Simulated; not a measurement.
Start of a relaxation of (InP)4/(ZnSe)4 wurtzite (10-10) superlattice on InP (InP and ZnSe held in this type, which need not be the stable form):

```
CELL_PARAMETERS angstrom
      4.20770     0.00000     0.00000
      0.00000     6.90156     0.00000
      0.00000     0.00000    28.24711
ATOMIC_POSITIONS crystal
  In 0.00000 0.00000 0.00000
  P  0.00000 0.37600 0.00000
  In 0.50000 0.50000 0.04299
  P  0.50000 0.87600 0.04299
  In 0.50000 0.00000 0.12896
  P  0.50000 0.37600 0.12896
  In 0.00000 0.50000 0.17195
  P  0.00000 0.87600 0.17195
  In 0.00000 0.00000 0.25792
  P  0.00000 0.37600 0.25792
  In 0.50000 0.50000 0.30091
  P  0.50000 0.87600 0.30091
  In 0.50000 0.00000 0.38688
  P  0.50000 0.37600 0.38688
  In 0.00000 0.50000 0.42987
  P  0.00000 0.87600 0.42987
  Zn 0.00000 0.00000 0.51320
  Se 0.00000 0.37600 0.51320
  Zn 0.50000 0.50000 0.55355
  Se 0.50000 0.87600 0.55355
  Zn 0.50000 0.00000 0.63424
  Se 0.50000 0.37600 0.63424
  Zn 0.00000 0.50000 0.67459
  Se 0.00000 0.87600 0.67459
  Zn 0.00000 0.00000 0.75528
  Se 0.00000 0.37600 0.75528
  Zn 0.50000 0.50000 0.79563
  Se 0.50000 0.87600 0.79563
  Zn 0.50000 0.00000 0.87632
  Se 0.50000 0.37600 0.87632
  Zn 0.00000 0.50000 0.91667
  Se 0.00000 0.87600 0.91667
```

Method: PBE (plane waves to 420 eV, PAW). Scalar-relativistic, without spin–orbit coupling. Its k-point mesh 6×4×1, Fermi–Dirac width 0.01 eV.

Held fixed: cell quantities a, b, angles; free forces relaxed under 0.02 eV/Å.

**Question.** What does it relax into, and how much energy is released?

**Answer.** The energy falls by 0.467 eV, and the end has space group Pmc2_1, which the start had and the run cannot lower.

```
CELL_PARAMETERS angstrom
      4.20770     0.00000     0.00000
      0.00000     6.90156     0.00000
      0.00000     0.00000    28.21638
ATOMIC_POSITIONS crystal
  In 0.00000 0.01251 0.00252
  P  0.00000 0.38379 0.99844
  In 0.50000 0.50016 0.04227
  P  0.50000 0.87659 0.04300
  In 0.50000 0.00403 0.12912
  P  0.50000 0.37861 0.12879
  In 0.00000 0.50320 0.17180
  P  0.00000 0.87809 0.17195
  In 0.00000 0.00320 0.25807
  P  0.00000 0.37809 0.25792
  In 0.50000 0.50403 0.30075
  P  0.50000 0.87861 0.30108
  In 0.50000 0.00016 0.38760
  P  0.50000 0.37659 0.38687
  In 0.00000 0.51251 0.42735
  P  0.00000 0.88379 0.43143
  Zn 0.00000 0.99151 0.51064
  Se 0.00000 0.36754 0.51645
  Zn 0.50000 0.50422 0.55469
  Se 0.50000 0.87111 0.55169
  Zn 0.50000 0.99841 0.63398
  Se 0.50000 0.36947 0.63643
  Zn 0.00000 0.49919 0.67500
  Se 0.00000 0.86957 0.67261
  Zn 0.00000 0.99919 0.75487
  Se 0.00000 0.36957 0.75726
  Zn 0.50000 0.49841 0.79589
  Se 0.50000 0.86947 0.79344
  Zn 0.50000 0.00422 0.87518
  Se 0.50000 0.37111 0.87818
  Zn 0.00000 0.49151 0.91923
  Se 0.00000 0.86754 0.91342
```
